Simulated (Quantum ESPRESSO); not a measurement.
Variants of one calculation on CdI2 (P-3m1, 15 atoms in the cell)

```yaml
crystal:
  lattice:
    - [4.24646, 0.00000, 0.00000]
    - [-2.12323, 3.67754, 0.00000]
    - [0.00000, 0.00000, 36.00906]
  atoms:
    - { symbol: Cd, position: [0.66667, 0.33333, 0.80015] }
    - { symbol: Cd, position: [0.33333, 0.66667, 0.19985] }
    - { symbol: Cd, position: [0.00000, 0.00000, 0.40006] }
    - { symbol: Cd, position: [0.00000, 0.00000, 0.59994] }
    - { symbol: Cd, position: [0.00000, 0.00000, 0.00000] }
    - { symbol: I, position: [0.66667, 0.33333, 0.95268] }
    - { symbol: I, position: [0.33333, 0.66667, 0.04732] }
    - { symbol: I, position: [0.66667, 0.33333, 0.15256] }
    - { symbol: I, position: [0.33333, 0.66667, 0.84744] }
    - { symbol: I, position: [0.33333, 0.66667, 0.44731] }
    - { symbol: I, position: [0.66667, 0.33333, 0.55269] }
    - { symbol: I, position: [0.66667, 0.33333, 0.35268] }
    - { symbol: I, position: [0.33333, 0.66667, 0.64732] }
    - { symbol: I, position: [0.00000, 0.00000, 0.75280] }
    - { symbol: I, position: [0.00000, 0.00000, 0.24720] }
```

Base run A: PBE, GBRV 1.5 ultrasoft (PBE) pseudopotentials (Quantum ESPRESSO), self-consistent single point.

Its settings: ecutwfc = 40 Ry; ecutrho = 200 Ry; occupations = fixed; potentials = {Cd: cd_pbe_v1.uspp.F.UPF, I: i_pbe_v1.uspp.F.UPF}; K_POINTS = automatic 7 7 1 0 0 0; nbnd = 69; conv_thr = 1e-10 Ry; mixing_beta = 0.3.

The starting cell comes from a database of computed structures (which also holds hypothetical and non-ambient phases and stackings), without a prior relaxation at this level. Its lattice was rescaled by a random factor within 2.5 % of one. Spin-orbit coupling is off.

ΔF is the free energy per atom less that of run A. A dash stands where there is no value to compare (another energy zero or no entropy term, no result, no spin, no clean gap, or a mesh too coarse for one). Total energies depend on the potentials, the functional and any Hubbard or dispersion term, so they are compared only between runs that share all of them.

Run A gave: pressure (GPa) 1.64; largest force (eV/Å) 0.245; gap on the mesh (eV) 2.432; k-points 8.

Runs:
- B: nbnd: 69 → 73
- C: nosym: default → true
- D: ecutwfc: 40 Ry → 24 Ry; ecutrho: 200 Ry → 120 Ry
- E: conv_thr: 1e-10 Ry → 7.3e-07 Ry
- F: vdw_corr: default → grimme-d2 [PBE-D2]
- G: mixing_ndim: default → 16
- H: input_dft: default → rvv10 [rVV10]
- I: diagonalization: default → cg

**Question.** What does run H change against A?

**Answer.** The pressure goes from 1.64 to 1.51 GPa, the largest force goes from 0.245 to 0.514 eV/Å and the gap on the mesh goes from 2.432 to 2.262 eV.

**Question.** What does run D change against A?

**Answer.** The free energy goes up by 72.2 meV/atom, the pressure goes from 1.64 to -1.26 GPa, the largest force hardly changes (0.245 to 0.243 eV/Å) and the gap on the mesh hardly changes (2.432 to 2.435 eV).

**Question.** What does run F change against A?

**Answer.** The pressure goes from 1.64 to 0.08 GPa, the largest force goes from 0.245 to 0.319 eV/Å and the gap on the mesh stays at 2.432 eV.

| run | ΔF (meV/atom) | pressure (GPa) | largest force (eV/Å) | gap on the mesh (eV) | k-points |
|---|---|---|---|---|---|
| A | 0.00 | 1.64 | 0.245 | 2.432 | 8 |
| B | 0.00 | 1.64 | 0.245 | 2.432 | 8 |
| C | 0.00 | 1.64 | 0.245 | 2.432 | 25 |
| D | 72.2 | -1.26 | 0.243 | 2.435 | 8 |
| E | 0.00 | 1.63 | 0.244 | 2.432 | 8 |
| F | – | 0.08 | 0.319 | 2.432 | 8 |
| G | 0.00 | 1.64 | 0.245 | 2.432 | 8 |
| H | – | 1.51 | 0.514 | 2.262 | 8 |
| I | 0.00 | 1.64 | 0.245 | 2.432 | 8 |
